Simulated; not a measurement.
An input (PBE-D3(BJ), PAW, 420 eV (scalar-relativistic without spin-orbit coupling), earlier PAW set):

Input:
```yaml
crystal:
  lattice:
    - [3.2789864254, 0, 0]
    - [1.6394932127, 2.8396855431, 0]
    - [0, 0, 31.1543703842]
  atoms:
    - { symbol: Se, position: [0.6666666667, 0.6666666667, 0.2407366898] }
    - { symbol: W, position: [0.3333333333, 0.3333333333, 0.2947989114] }
    - { symbol: Se, position: [0.6666666667, 0.6666666667, 0.3488611329] }
    - { symbol: Se, position: [0.3333333333, 0.3333333333, 0.4459377784] }
    - { symbol: W, position: [0.6666666667, 0.6666666667, 0.5] }
    - { symbol: Se, position: [0.3333333333, 0.3333333333, 0.5540622216] }
    - { symbol: Se, position: [0.6666666667, 0.6666666667, 0.6511388671] }
    - { symbol: W, position: [0.3333333333, 0.3333333333, 0.7052010886] }
    - { symbol: Se, position: [0.6666666667, 0.6666666667, 0.7592633102] }
basis: { ecutwfc: 420, ecutrho_ratio: 4, xc_grid: 2, fft_grid_basis: typed }
kpoints: { mp_grid: { grid: [12, 12, 1] } }
hamiltonian:
  xc: pbe
  dispersion: d3bj
  pseudopotentials: { paw: { folder: ./paw }, kind: paw }
scf: { occupations: { method: fermi_dirac, width: 0.05 } }
relax: { f_tol: 0.01, max_steps: 60, cell: { stress_tol: 0.02, fix: [c, alpha, beta] } }
output: { forces: true, stress: true }
checkpoint: { write: state.ck, write_every: 1000 }
```

Question: Which symmetry and how many k-points will the program report, and about how many plane waves at Γ?

Answer: Space group P-6m2 (ITA 187) with 12 operations, k-points 19 of 144, and 5781 plane waves at Γ.

No phonon test of stability was made. The cell was made from WSe₂ in the 2H-MoS2 type structure (space group P6_3/mmc, No. 194; layered, stacked along the Cartesian z axis) by this change: a free-standing slab of 3 layers (9 atoms, 3 a layer) is cut normal to the stacking axis, with 15 Å of vacuum and the in-plane cell relaxed.
